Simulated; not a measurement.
Faces of germanium in 1x1 cells, as slabs relaxed from ideal cuts; for each face the lowest of the symmetric, stoichiometric cuts and spin starts that were computed. The slabs keep the symmetry of their cuts; real faces may buckle, or reconstruct in larger cells. Bonds formed are counted over both faces of the slab together. No spin-orbit coupling, no Hubbard U.

These are PBE (plane waves to 420 eV, PAW) values and carry that method's errors.

```csv
face,cell area (Å²),outermost plane spacing of the ideal cut (Å),γ unrelaxed (J/m²),γ relaxed (J/m²),"work function, top face (eV)"
(100),16.59,1.44,1.40,1.39,5.03
(110),23.46,2.04,1.23,1.22,4.65
(111),14.37,0.83,1.03,1.02,4.52
(210),37.09,0.64,1.34,0.95,…
(211) (like top atoms buckled by 0.8 Å),40.63,1.18,1.27,1.04,4.52
(221),49.77,0.48,1.16,0.98,…
(310) (4 Ge–Ge bonds formed),52.46,0.91,1.36,0.98,4.25
(311),27.51,1.30,1.34,1.06,4.27
(320) (2 Ge–Ge bonds formed),59.81,0.40,1.31,0.91,4.30
(321) (like top atoms buckled by 0.6 Å),62.07,0.77,1.28,0.93,4.22
(322) (4 Ge–Ge bonds formed),68.40,0.35,1.36,…,4.59
(331),36.15,0.33,1.20,0.98,4.80
```

Task: Some entries are withheld; supply them.

Result: 
- (210), work function, top face (eV): 4.31
- (221), work function, top face (eV): 4.44
- (322) (4 Ge–Ge bonds formed), γ relaxed (J/m²): 0.90
